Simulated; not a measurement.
# A computed series for W2C: pressure series

Consider W2C (space group Pbcn, No. 60; a = 4.710 Å, b = 6.045 Å, c = 5.184 Å; a cell from a computed database, its experimental status unchecked).

Cell and atoms are relaxed at each pressure.

The values are results of DFT with PBEsol, PAW potentials and a 420 eV plane-wave cutoff, no SOC, not measurements.

Notes on the quantities. enthalpy: H = E + PV relative to the base's energy.

```
variant                enthalpy  volume per atom
----------------  -------------  ---------------
base                          –         12.30 Å³
pressure −2 GPa   -0.15 eV/atom         12.37 Å³
pressure −1 GPa   -0.08 eV/atom       (withheld)
pressure 0.3 GPa  +0.02 eV/atom         12.29 Å³
pressure 0.7 GPa  +0.05 eV/atom         12.28 Å³
pressure 1.5 GPa  +0.11 eV/atom       (withheld)
pressure 3 GPa    +0.23 eV/atom         12.20 Å³
pressure 5 GPa    +0.38 eV/atom       (withheld)
pressure 7.5 GPa  +0.57 eV/atom         12.05 Å³
pressure 10 GPa   +0.76 eV/atom         11.98 Å³
```

Question: What belongs in the blanks?

Answer: 
- pressure −1 GPa, volume per atom: 12.33 Å³
- pressure 1.5 GPa, volume per atom: 12.25 Å³
- pressure 5 GPa, volume per atom: 12.13 Å³

Load acts through the strain it causes; cell and atoms are relaxed under it. Whether these cells are dynamically stable was not tested. No other phases were tried under pressure. All final runs are without spin polarisation.
